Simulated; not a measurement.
Ga(P,As,Sb): Ga8As4P3Sb

A 16-atom cell of Ga(P,As,Sb) started in the zinc blende structure, site fractions P 0.375, As 0.500, Sb 0.125, short-range order -0.12 in the first shell of the mixed sites (0 is random, a negative value favours unlike neighbours), space group Cm at the end.

The mixing enthalpy is taken against the end members in the zinc blende type, relaxed in the same cell and mesh.

Calculation: PBE (plane waves to 420 eV, PAW). Spin–orbit coupling is left out; with elements this heavy it can move edges by tenths of an eV. Its k-point mesh 4×4×4, Fermi–Dirac width 0.01 eV.

* **volume per atom**: 23.35 Å³
* **As–Ga bonds**: 2.483 Å on average, from 2.448 to 2.524 (16)
* **Ga–P bonds**: 2.432 Å on average, from 2.393 to 2.466 (12)
* **Ga–Sb bonds**: 2.581 Å on average, from 2.570 to 2.592 (4)
* **mixing enthalpy per site of the mixed sublattice**: 69 meV
* **departure of the mean lattice parameter from Vegard's line**: under 0.15 %, inside the noise of the relaxations
* **PBE gap over the mesh and listed points off it**: 0.11 eV

```
CELL_PARAMETERS angstrom
     -0.00163     5.71698     5.71936
      5.71409     0.00127     5.71646
      5.71536     5.71536     0.00000
ATOMIC_POSITIONS crystal
  Ga 0.98745 0.99846 0.99825
  Ga 0.98745 0.99846 0.51585
  Ga 0.99538 0.51429 0.99516
  Ga 0.99167 0.50214 0.50310
  Ga 0.51783 0.00076 0.99070
  Ga 0.50691 0.99664 0.49823
  Ga 0.50596 0.49511 0.99422
  Ga 0.50596 0.49511 0.50471
  Sb 0.12531 0.12485 0.12492
  As 0.12463 0.12470 0.62533
  As 0.12549 0.62513 0.12517
  As 0.12549 0.62513 0.62421
  P  0.62516 0.12461 0.12464
  P  0.62516 0.12461 0.62559
  As 0.62483 0.62546 0.12485
  P  0.62531 0.62457 0.62506
```
